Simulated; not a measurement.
Start from MgSe in the rock salt structure (space group Fm-3m, No. 225).

```
CELL_PARAMETERS angstrom
      0.00000     2.69565     2.69565
      2.69565     0.00000     2.69565
      2.69565     2.69565     0.00000
ATOMIC_POSITIONS crystal
  Mg 0.00000 0.00000 0.00000
  Se 0.50000 0.50000 0.50000
```

Cartesian axes are those of the cell as printed.

Computed with Kohn–Sham DFT with the LDA functional, run with PAW and 420 eV plane waves, no spin-orbit coupling.

For the base:

- Band gap = 1.72 eV
- Shortest interatomic distance = 2.696 Å
- Valence-band top at Γ = 0.00, 0.00, 0.00 eV

The change: uniaxial strain ε_zz = −0.50 %, all other strain components held at zero, atoms relaxed at fixed cell.

**Question.** What does the calculation give for the band gap after the change?

**Answer.** The band gap falls by 0.02 eV, from 1.72 eV to 1.70 eV.

**Question.** How does this affect the stress?

**Answer.** The stress (xx, yy, zz, yz, xz, xy; compression positive) amounts to (0.18, 0.18, 0.70, 0.00, 0.00, 0.00) GPa.

**Question.** What does the calculation give for the shortest interatomic distance after the change?

**Answer.** The shortest interatomic distance shrinks by 0.0135 Å (2.696 Å → 2.682 Å).

**Question.** What happens to the valence-band top at Γ?

**Answer.** The valence-band top at Γ (three highest levels, from the VBM) becomes 0.00, 0.00, -0.03 eV (base: 0.00, 0.00, 0.00 eV).

Stability against distortions was not tested.
